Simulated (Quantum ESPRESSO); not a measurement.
Input and output of a self-consistent single point for MoSeS (Amm2, 6 atoms in the cell) (Quantum ESPRESSO).

Computed with PBEsol, PSlibrary PAW (PBE) pseudopotentials (plane waves; Quantum ESPRESSO 7.5).

The change in words: lattice scaled by 0.98. Reference geometry:
```yaml
crystal:
  lattice:
    - [19.39874, 0.00000, 0.00000]
    - [0.00000, 1.62448, 2.81398]
    - [0.00000, -1.62448, 2.81398]
  atoms:
    - { symbol: Mo, position: [0.00000, 0.55593, 0.55593] }
    - { symbol: Mo, position: [0.50000, 0.33295, 0.33295] }
    - { symbol: Se, position: [0.58657, 0.66625, 0.66625] }
    - { symbol: Se, position: [0.41343, 0.66625, 0.66625] }
    - { symbol: S, position: [0.07890, 0.22260, 0.22260] }
    - { symbol: S, position: [0.92110, 0.22260, 0.22260] }
```

Reference input (self-consistent single point, DFT, PBEsol, plane waves, PSlibrary PAW (PBE) pseudopotentials): ecutwfc = 55 Ry; ecutrho = 330 Ry; occupations = fixed; input_dft = pbesol; K_POINTS = automatic 1 7 7 0 0 0; nbnd = 30; conv_thr = 1e-09 Ry; mixing_beta = 0.7. This run's input differs from it in these lines:

```diff
@@ -37,5 +37,5 @@
 CELL_PARAMETERS angstrom
-  19.3987400000     0.0000000000     0.0000000000
-   0.0000000000     1.6244850000     2.8139800000
-   0.0000000000    -1.6244850000     2.8139800000
+  19.0107650000     0.0000000000     0.0000000000
+   0.0000000000     1.5919950000     2.7577000000
+   0.0000000000    -1.5919950000     2.7577000000
```

Output, abridged:

```
     Self-consistent Calculation

     iteration #  1     ecut=    55.00 Ry     beta= 0.70

---- Real-time Memory Report at c_bands before calling an iterative solver
           418 MiB given to the printing process from OS
           140 MiB allocation reported by mallinfo(arena+hblkhd)
------------------

     Threshold (ethr) on eigenvalues was too large:
     Diagonalizing with lowered threshold

---- Real-time Memory Report at c_bands before calling an iterative solver
           493 MiB given to the printing process from OS
           167 MiB allocation reported by mallinfo(arena+hblkhd)
------------------

   [... lines left out ...]

---- Real-time Memory Report at c_bands before calling an iterative solver
           521 MiB given to the printing process from OS
           195 MiB allocation reported by mallinfo(arena+hblkhd)
------------------

     total energy              =   -1221.71281775 Ry
     estimated scf accuracy    <       0.00000003 Ry

     iteration # 17     ecut=    55.00 Ry     beta= 0.70

---- Real-time Memory Report at c_bands before calling an iterative solver
           521 MiB given to the printing process from OS
           195 MiB allocation reported by mallinfo(arena+hblkhd)
------------------
     End of self-consistent calculation

     highest occupied, lowest unoccupied level (ev):     5.3114    6.5665

!    total energy              =   -1221.71281775 Ry
     estimated scf accuracy    <          3.3E-10 Ry

      -> PAW hartree energy AE =     210.85767829 Ry
      -> PAW hartree energy PS =    -209.58015509 Ry
      -> PAW xc energy AE      =    -924.31753784 Ry
      -> PAW xc energy PS      =      54.30739354 Ry
      -> total E_H with PAW    =     304.51694202 Ry
      -> total E_XC with PAW   =    -931.87636318 Ry

     convergence has been achieved in  17 iterations

     Forces acting on atoms (cartesian axes, Ry/au):

     atom    1 type  1   force =     0.00000000    0.00000000   -0.00000401
     atom    2 type  1   force =     0.00000000    0.00000000   -0.00012521
   [... lines left out ...]

     Total force =     0.074516     Total SCF correction =     0.000031

          total   stress  (Ry/bohr**3)                   (kbar)     P=       39.07
   0.00037726   0.00000000   0.00000000           55.50        0.00        0.00
   0.00000000   0.00021008   0.00000000            0.00       30.90        0.00
   0.00000000   0.00000000   0.00020950            0.00        0.00       30.82

   JOB DONE.
```

The run converged in 17 iterations. Against the reference run the free energy rises by 11.1 meV/atom, the pressure goes from -1.96 to 3.91 GPa, the largest force goes from 0.123 to 0.991 eV/Å and the gap on the mesh goes from 1.080 to 1.255 eV.

The starting cell comes from a database of computed structures (which also holds hypothetical and non-ambient phases and stackings), without a prior relaxation at this level. For this run, on top of that: lattice scaled by 0.98. The cell alternates MoS2 and MoSe2 layers that stand much farther apart than in the bulk crystals, so they are nearly isolated. The pressure of about 4 GPa comes mainly from compression within the layers and is averaged over a cell with much empty space. The 7 × 7 in-plane mesh misses the K point, where the band edges of such single layers usually lie, so both gaps are upper bounds.

Cost on one core of a shared machine: roughly 80 s.
